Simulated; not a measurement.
The reference is InAgTe2 in the chalcopyrite structure (space group I-42d, No. 122; a = 6.569 Å, c = 12.999 Å).

Structures relaxed with DFT with PBE, PAW potentials and a 420 eV plane-wave cutoff, spin-orbit coupling left out.

Base:

Simulated powder pattern, Cu Kα1, λ = 1.54056 Å (kinematic, ideal powder, no thermal factors, no anomalous dispersion; the 10 strongest lines at most, above 2 %, up to 2θ = 90°):

```
2θ (°)  I/Imax (%)    hkl
------  ----------  -----
23.52          100  (112)
38.74           27  (220)
38.96           53  (204)
45.82           33  (312)
46.20           16  (116)
55.95          8.9  (400)
61.82           13  (316)
70.27           18  (424)
70.70          8.7  (228)
75.12          7.3  (512)
```

The change: a hydrostatic pressure of 9 GPa.

After the change:

Simulated powder pattern, Cu Kα1, λ = 1.54056 Å (kinematic, ideal powder, no thermal factors, no anomalous dispersion; the 10 strongest lines at most, above 2 %, up to 2θ = 90°):

```tsv
2θ (°)	I/Imax (%)	hkl
24.85	100	(112)
40.93	26	(220)
41.25	51	(204)
48.48	32	(312)
49.03	15	(116)
59.27	8.5	(400)
65.72	12	(316)
74.76	17	(424)
75.41	8.3	(228)
79.98	7.0	(512)
```

The indices refer to the base's conventional cell; one index is shown for lines that coincide.

Load acts through the strain it causes; cell and atoms are relaxed under it. No phonon test of stability was made. No other phases were tried under pressure.
